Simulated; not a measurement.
Start of a relaxation of (Al,Tl)As alloy cell Al13Tl3As16 (zinc blende start), prepared with a machine-learned potential:

```yaml
crystal:
  lattice:
    - [-5.85141, 5.85122, 5.85315]
    - [5.85141, -5.85122, 5.85315]
    - [5.85192, 5.85173, -5.85315]
  atoms:
    - { symbol: Al, position: [0.00458, 0.25670, 0.75466] }
    - { symbol: Al, position: [0.00069, 0.50173, 0.50520] }
    - { symbol: Al, position: [0.00204, 0.74991, 0.24534] }
    - { symbol: Tl, position: [0.24372, 0.99556, 0.74546] }
    - { symbol: Al, position: [0.00479, 0.99835, 0.00189] }
    - { symbol: Al, position: [0.25607, 0.25608, 0.50000] }
    - { symbol: Al, position: [0.25633, 0.50246, 0.25229] }
    - { symbol: Al, position: [0.49554, 0.73709, 0.73912] }
    - { symbol: Al, position: [0.24401, 0.74401, 0.00000] }
    - { symbol: Al, position: [0.49653, 0.99549, 0.49480] }
    - { symbol: Al, position: [0.49797, 0.25642, 0.26088] }
    - { symbol: Al, position: [0.75017, 0.50404, 0.74771] }
    - { symbol: Al, position: [0.49646, 0.50290, 0.99811] }
    - { symbol: Al, position: [0.74392, 0.74392, 0.50000] }
    - { symbol: Tl, position: [0.75011, 0.99826, 0.25454] }
    - { symbol: Tl, position: [0.75621, 0.25621, 0.00000] }
    - { symbol: As, position: [0.25016, 0.50116, 0.00348] }
    - { symbol: As, position: [0.25242, 0.73232, 0.75382] }
    - { symbol: As, position: [0.24961, 0.00226, 0.48072] }
    - { symbol: As, position: [0.49863, 0.26885, 0.02037] }
    - { symbol: As, position: [0.24715, 0.25208, 0.24956] }
    - { symbol: As, position: [0.50252, 0.49759, 0.75044] }
    - { symbol: As, position: [0.49967, 0.75002, 0.49833] }
    - { symbol: As, position: [0.74848, 0.97826, 0.97963] }
    - { symbol: As, position: [0.47850, 0.99860, 0.24618] }
    - { symbol: As, position: [0.74934, 0.25208, 0.72691] }
    - { symbol: As, position: [0.75169, 0.50133, 0.50167] }
    - { symbol: As, position: [0.99768, 0.74668, 0.99652] }
    - { symbol: As, position: [0.75118, 0.72897, 0.25183] }
    - { symbol: As, position: [0.97714, 0.99935, 0.74817] }
    - { symbol: As, position: [0.02154, 0.26889, 0.51928] }
    - { symbol: As, position: [0.02517, 0.52243, 0.27309] }
```

Level of theory: PBE (plane waves to 420 eV, PAW). No spin–orbit coupling. Its k-point mesh 3×3×3, Fermi–Dirac width 0.01 eV.

Held fixed: nothing of the cell; free forces relaxed under 0.03 eV/Å.

Q: What does it relax into, and how much energy is released?

A: The energy falls by 0.061 eV, and the end has space group C2, which the start had and the run cannot lower.

```yaml
crystal:
  lattice:
    - [-5.83404, 5.83699, 5.82964]
    - [5.83404, -5.83699, 5.82964]
    - [5.83442, 5.83737, -5.82964]
  atoms:
    - { symbol: Al, position: [0.00232, 0.25517, 0.75238] }
    - { symbol: Al, position: [0.00337, 0.50305, 0.50614] }
    - { symbol: Al, position: [0.00279, 0.74994, 0.24762] }
    - { symbol: Tl, position: [0.24434, 0.99666, 0.74675] }
    - { symbol: Al, position: [0.00179, 0.99686, 0.99915] }
    - { symbol: Al, position: [0.25514, 0.25514, 0.50000] }
    - { symbol: Al, position: [0.25439, 0.50249, 0.25247] }
    - { symbol: Al, position: [0.49758, 0.73885, 0.74175] }
    - { symbol: Al, position: [0.24513, 0.74513, 0.00000] }
    - { symbol: Al, position: [0.49691, 0.99723, 0.49386] }
    - { symbol: Al, position: [0.49710, 0.25584, 0.25825] }
    - { symbol: Al, position: [0.75002, 0.50192, 0.74753] }
    - { symbol: Al, position: [0.49771, 0.50264, 0.00085] }
    - { symbol: Al, position: [0.74562, 0.74562, 0.50000] }
    - { symbol: Tl, position: [0.74991, 0.99758, 0.25325] }
    - { symbol: Tl, position: [0.75583, 0.25583, 0.00000] }
    - { symbol: As, position: [0.24971, 0.50098, 0.00359] }
    - { symbol: As, position: [0.25423, 0.73541, 0.75461] }
    - { symbol: As, position: [0.24997, 0.00267, 0.48345] }
    - { symbol: As, position: [0.49894, 0.26602, 0.01799] }
    - { symbol: As, position: [0.24573, 0.25158, 0.24886] }
    - { symbol: As, position: [0.50272, 0.49686, 0.75114] }
    - { symbol: As, position: [0.49926, 0.74972, 0.49774] }
    - { symbol: As, position: [0.74803, 0.98095, 0.98201] }
    - { symbol: As, position: [0.48080, 0.99962, 0.24539] }
    - { symbol: As, position: [0.74810, 0.25080, 0.72813] }
    - { symbol: As, position: [0.75198, 0.50152, 0.50226] }
    - { symbol: As, position: [0.99739, 0.74612, 0.99641] }
    - { symbol: As, position: [0.75206, 0.73145, 0.25221] }
    - { symbol: As, position: [0.97924, 0.99986, 0.74779] }
    - { symbol: As, position: [0.01922, 0.26652, 0.51655] }
    - { symbol: As, position: [0.02267, 0.51997, 0.27187] }
```
